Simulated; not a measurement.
Base system: SnTe in the rock salt structure (space group Fm-3m, No. 225; a = 6.370 Å). Axes: x, y, z lie along the cube axes.

Modification: tensile biaxial strain of 0.19 % in the plane normal to [110], as in epitaxy on a mismatched substrate; the out-of-plane cell vector and the atoms relax.

Levels (PAW): r2SCAN (500 eV, scalar-relativistic without spin-orbit coupling); HSE06+SOC (420 eV, spin-orbit coupling included).

The geometry is relaxed with r2SCAN.

| Property | Value |
|---|---|
| r2SCAN band gap | 0.12 eV |

With HSE06+SOC at the same geometry, the band gap shrinks to about 0.02 eV (r2SCAN: 0.12 eV).

A biaxial case was relaxed in a doubled cell and then solved in the primitive one. Single points use the geometry relaxed with r2SCAN. HSE06 gaps are upper bounds (no full band path). The spin-orbit shifts are approximate. With Te present, leaving out spin-orbit coupling can change the band edges. Whether these cells are dynamically stable was not tested. A zero or small gap of SnTe can be the functional's error rather than a property of the material.
